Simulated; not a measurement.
**(B,Al)N alloys, wurtzite start, 72-atom cells**

Cells and atoms relaxed. Order is of the mixed sites (0 random, negative unlike neighbours favoured); cells of high symmetry are ordered arrangements. Enthalpies are against end members in the wurtzite type. BN need not be stable in the wurtzite type, so that mixing against the stable forms can cost more.

All values below come from PBE (plane waves to 420 eV, PAW). Spin–orbit coupling is left out; PBE gaps are too small against experiment.

```
site fractions         space group  order in the first shell  volume (Å³/atom)  mixing enthalpy (meV a site of the first mixed sublattice)  PBE gap (eV)
---------------------  -----------  ------------------------  ----------------  ----------------------------------------------------------  ------------
(1) B 0.389, Al 0.611           P1                     -0.05              8.77                                                         500          3.78
(2) B 0.500, Al 0.500           P1                     -0.02              8.27                                                         533          3.87
(3) B 0.500, Al 0.500           P1                     -0.19              8.24                                                         494          3.93
```
